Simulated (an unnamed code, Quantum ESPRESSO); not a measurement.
An unnamed-code input for a self-consistent single point of Ti (P1, 3 atoms in the cell) (DFT, LDA (PW92), plane waves, default PAW files made with PBE):

Unnamed-code input:
```yaml
crystal:
  lattice:
    - [4.567370, 0.000000, 0.000000]
    - [-2.283685, 3.955458, 0.000000]
    - [0.000000, 0.000000, 2.826240]
  atoms:
    - { symbol: Ti, position: [0.001790, 0.008426, 0.026646] }
    - { symbol: Ti, position: [0.319720, 0.651670, 0.494298] }
    - { symbol: Ti, position: [0.678490, 0.339904, 0.479056] }
kpoints:
  mp_grid: { grid: [5, 5, 7] }
hamiltonian:
  xc: lda
  pseudopotentials: { kind: paw }
scf:
  occupations: { method: fermi_dirac, width: 0.01 Ry }
output:
  forces: true
  eigenvalues: true
  stress: true
```

Give the Quantum ESPRESSO input for the same structure, mesh, smearing and functional.

This is the input that was run; spellings and numerical settings could be chosen otherwise.

```fortran
&control
   calculation = 'scf',
   prefix = 'Ti',
   outdir = './work',
   pseudo_dir = './',
   tprnfor = .true.,
   tstress = .true.,
/
&system
   ibrav = 0,
   nat = 3,
   ntyp = 1,
   ecutwfc = 50,
   ecutrho = 400,
   occupations = 'smearing',
   smearing = 'fd',
   degauss = 0.0099958,
/
&electrons
   conv_thr = 1.0d-9,
/
ATOMIC_SPECIES
Ti    47.8670  ti_lda_v1.4.uspp.F.UPF
ATOMIC_POSITIONS crystal
Ti    0.001790000    0.008426000    0.026646000
Ti    0.319720000    0.651670000    0.494298000
Ti    0.678490000    0.339904000    0.479056000
K_POINTS automatic
5 5 7  0 0 0
CELL_PARAMETERS angstrom
   4.567370000     0.000000000     0.000000000
  -2.283685000     3.955458000     0.000000000
   0.000000000     0.000000000     2.826240000
```

Basis, cutoffs, solver keys and any potentials are the target program's own. This input uses DFT, LDA (PZ), plane waves, GBRV 1.5 ultrasoft (LDA) pseudopotentials. LDA parametrisations can differ slightly between programs. The width in Ry is rounded to four decimals.

The starting cell comes from a database of computed structures (which also holds hypothetical and non-ambient phases and stackings), without a prior relaxation at this level. Its atoms were displaced at random from the sites of space group no. 191.
